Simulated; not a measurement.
# HfCl4 adsorbed on different surfaces

All values below come from PBE-D3(BJ) (plane waves to 420 eV, PAW). Energies are static, against the free molecule and the relaxed surface, one molecule a surface cell (11.5 x 6.6 Å on Si, 10.3 x 10.3 Å on SiO2), each from one prepared geometry; negative means bound. Attraction or repulsion between neighbouring molecules is included, and they sit closer together on Si. Cells are small and meshes coarse, so shifts of a tenth of an eV are possible. Spin was allowed only where an open shell was expected (on metallic slabs mostly not); no spin-orbit coupling or Hubbard U.

| surface | adsorption energy (eV) | of which D3 dispersion (eV) |
|---|---|---|
| Si(111):H with one OH | -0.83 | -0.63 |
| beta-cristobalite SiO2(100) with geminal silanols | -1.03 | -0.56 |
| beta-cristobalite SiO2(111) with single silanols | -0.87 | -0.49 |
| Si(111):H with two OH | -0.89 | -0.68 |

Q: Going by the total adsorption energies, by what factor does the residence time at 373 K on the strongest binder exceed that on the weakest, for equal prefactors?

A: Residence times go as exp(-E_ads / kT) with kT = 0.0321 eV, so the ratio is exp((1.03 - 0.83) / 0.0321) = about 10^2.7, for beta-cristobalite SiO2(100) with geminal silanols over Si(111):H with one OH.

The cristobalite slab is an idealised model of a hydroxylated silica surface, not a relaxed bulk phase.
